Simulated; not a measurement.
Hops of point defects in fcc Ag, each between lowest sites run for its defect: PBE bands (plane waves to 420 eV, PAW, climbing-image NEB) beside the CHGNet universal potential on its own band (it has no charge state). Static nuclei, no finite-size correction. The rows are a random draw from the bands that converged and passed our checks of state and shape. Saddle orders were checked for a part of the study's bands only and are not shown. Vacancies start on their lattice site; split forms were not set up.

| Row | Defect | Route | Hop (Å) | Cell and PBE mesh | CHGNet k-points | PBE barrier x (eV) | CHGNet barrier y (eV) |
|---|---|---|---|---|---|---|---|
| 1 | Ru-vacancy pair (Ru on Ag, Ag vacant), charge 0 | a nearby Ag jumps into the vacancy (Ru-vacancy distance between ideal sites 2.93 Å throughout) | 2.76 | 32 sites, 2×2×2 shifted | none | 0.47 | 0.36 |
| 2 | interstitial O, charge 0 | O moves farthest | 2.91 | 32 sites, 3×3×3 shifted | none | 0.60 | 0.84 |
| 3 | Al-vacancy pair (Al on Ag, Ag vacant), charge 0 | Al changes places with the vacancy (Al-vacancy distance between ideal sites 2.93 Å throughout) | 3.00 | 32 sites, 2×2×2 shifted | none | 0.43 | 0.50 |
| 4 | Si-vacancy pair (Si on Ag, Ag vacant), charge 0 | Si changes places with the vacancy (Si-vacancy distance between ideal sites 2.93 Å throughout) | 2.89 | 32 sites, 2×2×2 shifted | none | 0.33 | 0.44 |
| 5 | Ru-vacancy pair (Ru on Ag, Ag vacant), charge 0 | Ru changes places with the vacancy (Ru-vacancy distance between ideal sites 2.93 Å throughout) | 3.01 | 32 sites, 2×2×2 shifted | none | 1.20 | 1.07 |
| 6 | Ag vacancy, charge 0 | a nearby Ag jumps into the vacancy | 2.86 | 32 sites, 3×3×3 shifted | none | 0.60 | ? |

Task: Fit a straight line y = a x + b to rows 1 to 5, predict row 6, and compare with the computed value.

Result: Means: x̄ = 0.606, ȳ = 0.642 eV. Sums: Sxx = 0.479, Sxy = 0.372 eV². So a = Sxy/Sxx = 0.777 and b = ȳ − a x̄ = 0.171 eV, with a scatter of 0.16 eV about the line. Row 6: 0.777 × 0.60 + 0.171 ≈ 0.64 eV. The computed CHGNet value is 0.45 eV, -0.19 eV from the line, beyond the scatter. The line only summarises these rows of one host.
